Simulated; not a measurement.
Output of an unnamed-code run (abridged):

```
WARN dft: RAYON_NUM_THREADS=1 ignored (pool sized by the plan → 1); use --threads N
Pseudopotentials: kind: paw
Pseudopotential: S, paw, valence charge 6
Pseudopotential: Mn, paw, valence charge 15
Crystal: 2 atoms, lattice volume = 30.515 Å³
Basis set: ecut = 420 eV, 609 PW (Γ), exchange–correlation on 48×48×48 points (8 copies of the dense FFT grid, shifted against one another)
Bands: 17, of which v1, the nominal top of the filled ones, is band 11 counted from 1 (10 counted from 0)
Symmetry: 48 space group operations
Space group: Fm-3m (ITA 225), of the structure as read, at distance tolerance 3.1e-5 Å
Magnetic group: BNS 225.116 (UNI 1618), of the structure as read, at distance tolerance 3.1e-5 Å
k-points: 35 of 729
Initial density: superposition of atomic densities (chi_scale 0.1, normalization cell, long waves kept (reshape's long-wave potential 0.00 eV rms))
Starting moments: Σ|m| = 4 μB on 1 of 2 sites
Initial wavefunctions: pseudopotential atomic-orbital guess
Eigensolver: davidson
Functional: x = pbe(κ = 0.804, μ = 0.2195149727645171), c = pbe(β = 0.06672455060314922)
SCF iter   1: F=—  HF=-4801.305973 eV  |F-HF|=—  |Δ(HF+E_count)|=         —  Δρ=6.61e-2 (↑6.61e-2 ↓2.00e-2)  dr2=1.83e0  dr2_m=1.76e-1  M=4.193 μB ∫|m|=4.194 μB  β_m=0.30  ethr=3.10e-3  ⟨swp⟩=6.0  Hψ=6226  notcnv=0
Mixer restart at iter 1: flushing history
all-band conjugate gradients solve this SCF's bands
preconditioner: auto → Kerker (q_TF=auto, 2.564 Å⁻¹)
spin=Collinear: Kerker preconditioning applied to the charge; magnetization (m = ρ↑ − ρ↓) channel mixes plain (no charge-response kernel on spin).
SCF iter   2: F=—  HF=-4801.606995 eV  |F-HF|=—  |Δ(HF+E_count)|=   3.01e-1  Δρ=3.19e-2 (↑3.19e-2 ↓1.36e-2)  dr2=5.96e-1  dr2_m=3.27e-2  M=4.150 μB ∫|m|=4.152 μB  β_m=0.44  ethr=3.10e-3  ⟨swp⟩=2.1  Hψ=2383  notcnv=0  defer=64
SCF iter   3: F=—  HF=-4801.815368 eV  |F-HF|=—  |Δ(HF+E_count)|=   2.08e-1  Δρ=8.25e-3 (↑8.19e-3 ↓8.25e-3)  dr2=1.06e-1  dr2_m=5.97e-4  M=4.122 μB ∫|m|=4.126 μB  β_m=0.63  ethr=2.84e-3  ⟨swp⟩=2.1  Hψ=1742  notcnv=0  defer=64
SCF iter   4: F=—  HF=-4801.797341 eV  |F-HF|=—  |Δ(HF+E_count)|=   1.80e-2  Δρ=6.26e-3 (↑6.26e-3 ↓2.96e-3)  dr2=1.32e-2  dr2_m=1.01e-3  M=4.131 μB ∫|m|=4.137 μB  β_m=0.81  ethr=5.06e-4  ⟨swp⟩=2.2  Hψ=2233  notcnv=0  defer=68
SCF iter   5: F=—  HF=-4801.809270 eV  |F-HF|=—  |Δ(HF+E_count)|=   1.19e-2  Δρ=1.12e-3 (↑9.34e-4 ↓1.12e-3)  dr2=9.71e-4  dr2_m=3.26e-5  M=4.148 μB ∫|m|=4.154 μB  β_m=0.91  ethr=6.27e-5  ⟨swp⟩=2.7  Hψ=2041  notcnv=0  defer=68
SCF iter   6: F=—  HF=-4801.809853 eV  |F-HF|=—  |Δ(HF+E_count)|=   5.82e-4  Δρ=2.86e-4 (↑2.19e-4 ↓2.86e-4)  dr2=6.20e-5  dr2_m=5.79e-6  M=4.150 μB ∫|m|=4.155 μB  β_m=0.95  ethr=4.63e-6  ⟨swp⟩=2.5  Hψ=1760  notcnv=0  defer=68
SCF iter   7: F=—  HF=-4801.809882 eV  |F-HF|=—  |Δ(HF+E_count)|=   2.99e-5  Δρ=5.30e-5 (↑4.15e-5 ↓5.30e-5)  dr2=2.43e-6  dr2_m=1.30e-7  M=4.149 μB ∫|m|=4.155 μB  β_m=0.98  ethr=2.95e-7  ⟨swp⟩=2.4  Hψ=1717  notcnv=0  defer=68
SCF iter   8: F=—  HF=-4801.809884 eV  |F-HF|=—  |Δ(HF+E_count)|=   1.36e-6  Δρ=1.29e-5 (↑8.59e-6 ↓1.29e-5)  dr2=2.40e-8  dr2_m=2.34e-8  M=4.149 μB ∫|m|=4.155 μB  β_m=0.99  ethr=1.16e-8  ⟨swp⟩=2.1  Hψ=1596  notcnv=0  defer=68
SCF iter   9: F=-4801.809884 eV  HF=-4801.809884 eV  |F-HF|=8.95e-9  |Δ(HF+E_count)|=   5.37e-8  Δρ=4.40e-6 (↑2.48e-6 ↓4.40e-6)  dr2=1.42e-8  dr2_m=3.25e-10  M=4.149 μB ∫|m|=4.155 μB  ethr=1.14e-10  ⟨swp⟩=4.8  Hψ=4829  notcnv=0
SCF 1 converged in 9 iterations: F = -4801.809884 eV  dr2 = 1.42e-8
SCF converged after 9 iterations
Magnetization: 4.1491 μB (12.5746 up, 8.4254 down)
Absolute magnetization: 4.1546 μB (∫|ρ↑−ρ↓|, with the PAW one-centre terms)
Spin contamination: 0.0476 ħ² per cell (⟨S²⟩ above its minimum at these occupations)
Per-site moments (μB) at R_I (Å): [(0.09589298400845177, 1.023103125), (3.7291107445855696, 1.023103125)]
Free energy (F): -4801.809884 eV
Harris-Foulkes:  -4801.809884 eV  (|F-HF|=8.95e-9)
Internal energy: -4801.782558 eV  (E = F + TS)
E sigma→0 (E₀):  -4801.796221 eV
Entropy (-TS):   -0.027325 eV (-13.663 meV/atom)
Fermi energy:    12.589829 eV
--- Per-component energies (eV) ---
  E_band       = -254.652279
  E_kinetic    = 423.000885
  E_local      = -2541.726340  (includes V_loc(G=0)·N_el)
  E_nonlocal   = 500.863522
  E_hartree    = 975.592473
  E_xc         = -197.306231
  E_vxc        = -221.289794  (∫ρ·V_xc dr)
  E_paw        = -1940.652748  (= ΣΔE_a)
  E_vpaw       = -366.692304  (= ΣTr[D̂ρ^β])
  E_aug_tail   = 0.000107  (compensation charges beyond the density's cutoff)
  E_ewald      = -2021.554226
  E_smearing   = -0.027325  (= −TS)
  E_closure    = -0.000000  (closes the sum)
  Σ components = -4801.809884   (vs F -4801.809884, Δ=0.00e0)
--- Forces (eV/Å), atoms counted from 1 ---
  atom   1  S     -0.00000000     0.00000000    -0.00000000
  atom   2  Mn     0.00000000    -0.00000000    -0.00000000
  max |Σ_I F_I| component: 9.85e-29 eV/Å
--- Stress (GPa, compression-positive) ---
        4.503457      -0.000000       0.000000
        0.000000       4.503457      -0.000000
        0.000000      -0.000000       4.503457
  P = ⅓ Tr σ = 4.5035 GPa (45.035 kbar)
  The stress holds the Pulay correction. Without it, at fixed plane waves, as pw.x and ABINIT print it: P = 4.3578 GPa
--- Band table (eV; the first three rows and the last of 70) ---
  k-point 0 ↑: bands = ["-69.0591", "-37.8179", "-37.8179", "-37.8179", "-3.0991", "9.1962", "9.1962", "9.1962", "9.3186", "9.3186", "10.5009", "10.5009", "10.5009", "15.5012", "21.4231", "21.4231", "21.4231"]
  k-point 1 ↑: bands = ["-69.0589", "-37.8199", "-37.8181", "-37.8181", "-2.9448", "8.6793", "8.7668", "8.7668", "9.2937", "9.2937", "10.2061", "11.1206", "11.1206", "16.2477", "20.4447", "21.3640", "21.3640"]
  k-point 2 ↑: bands = ["-69.0585", "-37.8250", "-37.8188", "-37.8188", "-2.5118", "7.2257", "8.0485", "8.0485", "9.4977", "9.4977", "10.1140", "12.0812", "12.0812", "16.9474", "20.0666", "20.4398", "20.4398"]
  k-point 34 ↓: bands = ["-64.9171", "-33.7699", "-33.7672", "-33.7622", "-0.9005", "6.6064", "7.2044", "7.8929", "13.0864", "13.4407", "13.6813", "13.9721", "14.1778", "18.7265", "20.1867", "20.3815", "21.9334"]
```

The structure:

```
CELL_PARAMETERS angstrom
      0.00000     2.48025     2.48025
      2.48025     0.00000     2.48025
      2.48025     2.48025     0.00000
ATOMIC_POSITIONS crystal
  S  0.00000 0.00000 0.00000
  Mn 0.50000 0.50000 0.50000
```
Moments meant for the start (each program seeds them in its own way; μB, in the order of the atoms S Mn): 0.0 4.0.

Question: Write an input that gives this output.

Answer: Other spellings and defaults could give the same log, and not every line can be read from it. The input that was run (DFT, PBE, plane waves, PAW files):

Unnamed-code input:
```yaml
crystal:
  lattice:
    - [0.000000, 2.480250, 2.480250]
    - [2.480250, 0.000000, 2.480250]
    - [2.480250, 2.480250, 0.000000]
  atoms:
    - { symbol: S, position: [0.000000, 0.000000, 0.000000] }
    - { symbol: Mn, position: [0.500000, 0.500000, 0.500000], spin: 4.0 }
basis:
  ecutwfc: 420.0
kpoints:
  mp_grid:
    grid: [9, 9, 9]
hamiltonian:
  xc: pbe
  pseudopotentials:
    paw: { folder: ./paw }
    kind: paw
magnetization:
  spin_polarized: true
scf:
  occupations:
    method: gaussian
    width: 0.2
output:
  forces: true
  eigenvalues: true
  stress: true
```

The starting cell was generated: these elements placed on a structure prototype, without a prior relaxation; it need not be a known phase or ordering of this composition. Its lattice was rescaled by a random factor within 2.5 % of one. With one magnetic atom in the cell only a parallel order is possible. With a pressure of about 5 GPa the cell is away from its equilibrium volume at this level. The unnamed code's pressure includes its estimate of the finite-basis (Pulay) stress.

The unnamed code is a quantum-chemistry and plane-wave program.
